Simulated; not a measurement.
**Effect of tensor shear ε_xy = +0.29 % on SrCl2**

Consider SrCl2 in the fluorite structure (space group Fm-3m, No. 225; a = 7.041 Å). Axes: x, y, z lie along the cube axes.

The change: a pure shear with ε_xy = ε_yx = 0.0029; the atoms relax in the strained cell.

Method: PBE, PAW, cutoff 420 eV, without spin-orbit coupling. Γ-centred 8×8×8 mesh, Fermi–Dirac width 0.05 eV.

Volume per atom: 29.09 Å³ (base 29.09 Å³)
Space group: Immm (No. 71) (base Fm-3m (No. 225))
Shortest interatomic distance: 3.045 Å (base 3.049 Å)
Energy relative to the base (free energy F): 0.0 meV/atom
Pressure (mean of the normal stresses, compression positive): 0.00 GPa (base 0.00 GPa)
Band gap: 5.24 eV (base 5.24 eV)
Gap character: indirect, X → Γ
Smallest direct gap: 5.52 eV (base 5.52 eV)
Electron mass: 0.38 mₑ (at Γ) (base 0.38 mₑ (at Γ))
Stress (xx, yy, zz, yz, xz, xy; compression positive): (0.00, 0.00, 0.00, 0.00, 0.00, -0.05) GPa

Effective masses come from finite differences of ±0.01 Å⁻¹. Stability against distortions was not tested. k-point labels follow each cell's own Brillouin zone.
